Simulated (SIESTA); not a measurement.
## How far to go with the k-point mesh: AuZn (P4mm, 2 atoms in the cell)

```yaml
crystal:
  lattice:
    - [3.14055, 0.00000, 0.00000]
    - [0.00000, 3.14055, 0.00000]
    - [0.00000, 0.00000, 3.14055]
  atoms:
    - { symbol: Zn, position: [0.50000, 0.50000, 0.51592] }
    - { symbol: Au, position: [0.00000, 0.00000, 0.00000] }
```

Computed with SIESTA with GGA PBE, numerical atomic orbitals TZP, PseudoDojo PBE standard norm-conserving potentials (rewritten from UPF to PSML).

Base settings: XC.functional = GGA; XC.authors = PBE; potentials = PseudoDojo PBE standard; PAO.BasisSize = TZP; PAO.EnergyShift = 0.01 Ry; MeshCutoff = 300 Ry; kgrid.MonkhorstPack = 5 5 5; OccupationFunction = FD; ElectronicTemperature = 1160.45 K; MaxSCFIterations = 150.

The second cell is the first with its lattice scaled by 0.98.

Only quantities that move along the ladder and can be compared are tabulated.

The starting cell has typed, rounded lattice constants, without a prior relaxation at this level. Its lattice was rescaled by up to half a per cent. One atom was moved a little off its site on purpose. Values carry the incompleteness of an atom-centred basis. Without a gap this mesh is coarse (it stands for a supercell whose shortest vector is 16 Å).

Steps (kgrid.MonkhorstPack): 2 2 2; 4 4 4; 5 5 5; 7 7 7; 9 9 9; 11 11 11; 14 14 14; 17 17 17; 18 18 18; 23 23 23.

Question: What is the coarsest kgrid.MonkhorstPack that holds the pressure within 0.1 GPa of the last step, with all finer ones?

Answer: 11 11 11; the step before is off by 0.30 GPa.

Question: What is the coarsest kgrid.MonkhorstPack that holds the energy of the compressed cell less the first within 2 meV/atom of the last step, with all finer ones?

Answer: 7 7 7; the step before is off by 4.3 meV/atom.

Question: What is the coarsest kgrid.MonkhorstPack that holds the forces within 0.01 eV/Å of the last step, with all finer ones?

Answer: 5 5 5; the step before is off by 0.026 eV/Å.

| kgrid.MonkhorstPack | free energy less the last step's (meV/atom) | energy of the compressed cell less the first (meV/atom) | pressure (GPa) | largest difference of a force vector from the last step's (eV/Å) |
|---|---|---|---|---|
| 2 2 2 | 267.14 | 22.81 | -1.74 | 0.022 |
| 4 4 4 | 2.13 | 16.02 | -2.83 | 0.026 |
| 5 5 5 | -5.36 | 24.26 | -1.47 | 0.001 |
| 7 7 7 | -8.32 | 18.46 | -2.46 | 0.000 |
| 9 9 9 | 4.85 | 21.66 | -1.86 | 0.001 |
| 11 11 11 | -1.08 | 19.48 | -2.24 | 0.001 |
| 14 14 14 | 1.13 | 19.95 | -2.16 | 0.000 |
| 17 17 17 | 0.51 | 19.97 | -2.15 | 0.000 |
| 18 18 18 | -0.16 | 20.12 | -2.14 | 0.000 |
| 23 23 23 | 0.00 | 19.98 | -2.15 | 0.000 |

The energy difference between the two cells stays within 1 meV/atom of the last step's from 11 11 11 on, the total only from 17 17 17 on: much of the error is common to both cells and cancels.
